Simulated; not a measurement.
Take PbTiO3 in the cubic perovskite structure (space group Pm-3m, No. 221) as the base.

```yaml
crystal:
  lattice:
    - [3.91924, 0.00000, 0.00000]
    - [0.00000, 3.91924, 0.00000]
    - [0.00000, 0.00000, 3.91924]
  atoms:
    - { symbol: Pb, position: [0.00000, 0.00000, 0.00000] }
    - { symbol: Ti, position: [0.50000, 0.50000, 0.50000] }
    - { symbol: O, position: [0.00000, 0.50000, 0.50000] }
    - { symbol: O, position: [0.50000, 0.50000, 0.00000] }
    - { symbol: O, position: [0.50000, 0.00000, 0.50000] }
```

Cartesian axes are those of the cell as printed.

Method: PBEsol (plane waves to 420 eV, PAW, spin-orbit coupling left out).

Strains are applied to the cell and any free atomic positions relax; under biaxial strain the out-of-plane vector relaxes too; under stress the whole cell relaxes.

One change was made to it. Results:

```csv
quantity,base,after
energy relative to the base (free energy F),0 meV/atom,+22 meV/atom
shortest interatomic distance,1.960 Å,1.905 Å
```

Question: Which change produced these results?
A. biaxial strain −2.78 %, plane normal [110], relaxed out of plane
B. biaxial strain −3.61 %, plane normal [001], relaxed out of plane
C. uniaxial stress, 5 GPa tension along x

Answer: A, biaxial strain −2.78 %, plane normal [110], relaxed out of plane. For comparison, the energy relative to the base in the other runs: uniaxial stress, 5 GPa tension along x gives +4.4 meV/atom; biaxial strain −3.61 %, plane normal [001], relaxed out of plane gives +38 meV/atom.

Stability under load was not tested beyond the relaxation. The final runs are not spin-polarised. Many cubic perovskites are stable only at high temperature; tilts and polar distortions were not tested. This is not the structure that PbTiO3 has at room temperature and ambient pressure.

The program is a quantum-chemistry and plane-wave code.
